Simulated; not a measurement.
Consider ZrS₂ in the CdI2 type structure (space group P-3m1, No. 164; a = 3.635 Å, c = 5.720 Å; layered, stacked along the Cartesian z axis). Axes: x lies along a and z along c of the hexagonal cell.

Level of theory: PBE-D3(BJ) (PAW; 420 eV plane waves; no spin-orbit coupling).

Strains are applied to the cell and any free atomic positions relax; under biaxial strain the out-of-plane vector relaxes too.

One change was made to it. Results:

```tsv
quantity	base	after
smallest direct gap	1.41 eV	1.43 eV
pressure (mean of the normal stresses, compression positive)	0.00 GPa	-1.38 GPa
```

Problem. What was done to the base?
A. biaxial strain +0.50 %, plane normal [001], relaxed out of plane
B. isotropic strain +1.10 %
C. uniaxial strain ε_xx = −4.52 %

Solution. B, isotropic strain +1.10 %. For comparison, the smallest direct gap in the other runs: biaxial strain +0.50 %, plane normal [001], relaxed out of plane gives 1.38 eV; uniaxial strain ε_xx = −4.52 % gives 1.04 eV.

Gaps are Kohn–Sham eigenvalue differences; semilocal functionals usually give less than the measured gap. No phonon test of stability was made.
